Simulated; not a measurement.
# (Cd,Pb)S: CdPbS₂

A 16-atom cell of (Cd,Pb)S started in the rock salt structure, site fractions Cd 0.500, Pb 0.500, short-range order 0.00 among the nearest mixed sites of the first mixed sublattice (0 is random, a negative value favours unlike neighbours), space group Fd-3m at the end, an ordered arrangement that its symmetry holds.

Calculation: PBE (plane waves to 420 eV, PAW). Scalar-relativistic, without spin–orbit coupling; with elements this heavy it can move edges by tenths of an eV. Its k-point mesh 4×4×4, Fermi–Dirac width 0.01 eV.

| Item | Value |
|---|---|
| volume per atom | 23.76 Å³ |
| Cd–S bonds (within 1.22 times the sum of covalent radii) | 2.779 Å on average, from 2.779 to 2.779 (24) |
| Pb–S bonds (within 1.22 times the sum of covalent radii) | 2.978 Å on average, from 2.978 to 2.978 (24) |
| PBE gap over the mesh and listed points off it | 1.26 eV |

```xyz
16
Lattice="0.0000 5.7498 5.7498 5.7498 0.0000 5.7498 5.7498 5.7498 0.0000" Properties=species:S:1:pos:R:3 pbc="T T T"
Cd     0.0000     0.0000     0.0000
Pb     2.8749     2.8749     0.0000
Pb     2.8749     0.0000     2.8749
Pb     5.7498     2.8749     2.8749
Cd     0.0000     2.8749     2.8749
Cd     2.8749     5.7498     2.8749
Cd     2.8749     2.8749     5.7498
Pb     5.7498     5.7498     5.7498
S      2.7750     2.9748     2.9748
S      5.6499     5.8496     2.7750
S      5.6499     2.7750     5.8496
S      8.7245     5.8496     5.8496
S      2.7750     5.6499     5.6499
S      5.8496     8.7245     5.6499
S      5.8496     5.6499     8.7245
S      8.7245     8.5247     8.5247
```
